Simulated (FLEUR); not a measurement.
## A series of runs on Mg₂Si (Fm-3m, 3 atoms in the cell)

```xyz
3
Lattice="0.0000 3.2402 3.2402 3.2402 0.0000 3.2402 3.2402 3.2402 0.0000" Properties=species:S:1:pos:R:3 pbc="T T T"
Mg     1.6201     1.6201     1.6201
Mg     4.8603     4.8603     4.8603
Si     0.0000     0.0000     0.0000
```

Base run A: PBE, all-electron FLAPW (FLEUR), scalar-relativistic valence, self-consistent single point.

Its settings: Kmax = 4.1 1/bohr; GmaxXC = 14.3 1/bohr; xcFunctional = pbe; jspins = 1; l_soc = F; mode = hist; fermiSmearingEnergy = 0.00183747 Htr; mesh (inpgen div1-3) = 6 6 6; inpgen gamma flag = true; Gmax = 14.3 1/bohr; numbands = 0; maxIterBroyd = 15; imix = Anderson; alpha = 0.05; precondParam = 0; minDistance = 1e-05 me/bohr^3; ctail = T; kcrel = 0; coretail_lmax = 0; theta = 0.

The starting cell comes from a database of computed structures (which also holds hypothetical and non-ambient phases and stackings), without a prior relaxation at this level. Its lattice was rescaled by a random factor within 2.5 % of one. Values depend on the basis (sphere radii, cutoffs, local orbitals), which need not be converged.

ΔF is the free energy per atom less that of run A. 

Run A gave: gap on the mesh (eV) 0.273; basis size 544.

Runs:
- B: lattice scaled by 0.97
- C: lattice scaled by 0.97; Kmax: 4.1 1/bohr → 3.18 1/bohr; Gmax: 14.3 1/bohr → 11.1 1/bohr; GmaxXC: 14.3 1/bohr → 11.1 1/bohr
- D: lattice scaled by 0.985
- E: lattice scaled by 0.985; Kmax: 4.1 1/bohr → 3.18 1/bohr; Gmax: 14.3 1/bohr → 11.1 1/bohr; GmaxXC: 14.3 1/bohr → 11.1 1/bohr
- F: lattice scaled by 1.015
- G: lattice scaled by 1.015; Kmax: 4.1 1/bohr → 3.18 1/bohr; Gmax: 14.3 1/bohr → 11.1 1/bohr; GmaxXC: 14.3 1/bohr → 11.1 1/bohr
- H: lattice scaled by 1.03
- I: lattice scaled by 1.03; Kmax: 4.1 1/bohr → 3.18 1/bohr; Gmax: 14.3 1/bohr → 11.1 1/bohr; GmaxXC: 14.3 1/bohr → 11.1 1/bohr
- J: Kmax: 4.1 1/bohr → 3.18 1/bohr; Gmax: 14.3 1/bohr → 11.1 1/bohr; GmaxXC: 14.3 1/bohr → 11.1 1/bohr

Q: What does run H change against A?

A: The free energy goes up by 57.2 meV/atom and the gap on the mesh goes from 0.273 to 0.186 eV.

Q: What does run C change against A?

A: The free energy falls by 1.5 meV/atom and the gap on the mesh goes from 0.273 to 0.170 eV.

```
run  ΔF (meV/atom)  gap on the mesh (eV)  basis size
---  -------------  --------------------  ----------
A             0.00                 0.273         544
B             -5.4                 0.169         531
C            -1.53                 0.170         259
D            -10.1                 0.224         531
E             -6.3                 0.224         259
F             23.0                 0.252         568
G             26.8                 0.253         274
H             57.2                 0.186         591
I             61.0                 0.187         283
J              3.8                 0.274         262
```
